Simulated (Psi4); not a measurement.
Psi4 1.11, B3LYP/def2-svp: Ba(NMe2)(SH) (C[N](C)[Ba][SH]), 12 atoms. The geometry is a generated start, not checked to be a minimum at this level.

task: energy
method: b3lyp
basis: def2-svp
memory: 3 GB
maxiter: 100
keys of the molecule block: symmetry c1
scf_type: df (default)
e_convergence: 1e-06 (default)
d_convergence: 1e-06 (default)
dft_radial_points: 75 (default)
dft_spherical_points: 302 (default)
effective core potentials: those of the basis set, past Kr
basis functions: 125
grid points: 257160

```xyz
12

Ba    -0.7325    -2.0763     0.8615
N     -1.0109     0.1848    -0.3705
C     -0.0751     0.2639    -1.4541
C     -0.7864     1.2743     0.5362
H     -0.1818     1.2214    -1.9779
H      0.9808     0.2039    -1.1190
H     -0.2698    -0.5428    -2.1664
H      0.2369     1.2769     0.9652
H     -0.9090     2.2325     0.0163
H     -1.5164     1.2283     1.3492
S      2.0511    -2.0604     1.3523
H      2.2132    -3.2064     2.0072
```

With the defaults (diis = true, scf_initial_accelerator = adiis, damping_percentage = 0, guess = auto, which took SAD, diis_max_vecs = 10, diis_start = 1, level_shift = 0, level_shift_cutoff = 0.01) it converges in 10 SCF iterations. One run each on 2 threads, with these changes:
- damping_percentage = 20
- diis_start = 4
- guess = gwh
- diis_max_vecs = 20
- diis_max_vecs = 6
- guess = sapgau
- diis = false, scf_initial_accelerator = none, damping_percentage = 60
- level_shift = 0.1, level_shift_cutoff = 0.001
- guess = modhuckel

Which runs fail or end elsewhere than the default run?

No convergence: diis = false, scf_initial_accelerator = none, damping_percentage = 60 (the run ends without SCF convergence in 100 iterations). The rest reach the solution of the defaults.

```
setting                                                                SCF iterations             end
---------------------------------------------------------------------  --------------  --------------
the defaults                                                                       10   same solution
diis_max_vecs = 20                                                                 10   same solution
guess = modhuckel                                                                  11   same solution
level_shift = 0.1, level_shift_cutoff = 0.001                                      11   same solution
diis_max_vecs = 6                                                                  11   same solution
guess = sapgau                                                                     17   same solution
guess = gwh                                                                        18   same solution
diis_start = 4                                                                     21   same solution
damping_percentage = 20                                                            24   same solution
diis = false, scf_initial_accelerator = none, damping_percentage = 60             100  no convergence
```

2 further runs of the study ended by our limits or in an error and are left out.
